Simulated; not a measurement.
# SiS2 (I-42d, No. 122, 6 atoms in the cell; start mp-7583; a measured phase of this formula has another space group)

All values below come from r²SCAN-D4 (PAW).

Settings: plane-wave cutoff 500 eV, 10×10×10 k mesh, gaussian smearing 0.02 eV, scalar-relativistic PAW data made under PBE.

Cell (relaxed at this level):

S2Si is taken in the tetragonal space group I-42d (No. 122), Pearson symbol tI12. Cell: a = b = 5.470 Å, c = 8.724 Å, α = β = γ = 90.00°. Si on 4a sees 4 S at 2.134 Å (tetrahedral). S on 8d sees 2 Si at 2.134 Å (bent). (Neighbours: up to the widest gap in distance over summed covalent radii, below 1.35, at either atom.)
(The calculation used a cell of 6 atoms; values per cell refer to that cell.)

band gap: 3.42 eV (on the SCF k mesh)

Note: the relaxation could not lower the start's symmetry, so the cell can be a saddle point above a distorted one.

The computed numbers hold no vibrational or temperature effects.

A start named mp-… is a Materials Project structure, which need not be a measured phase.
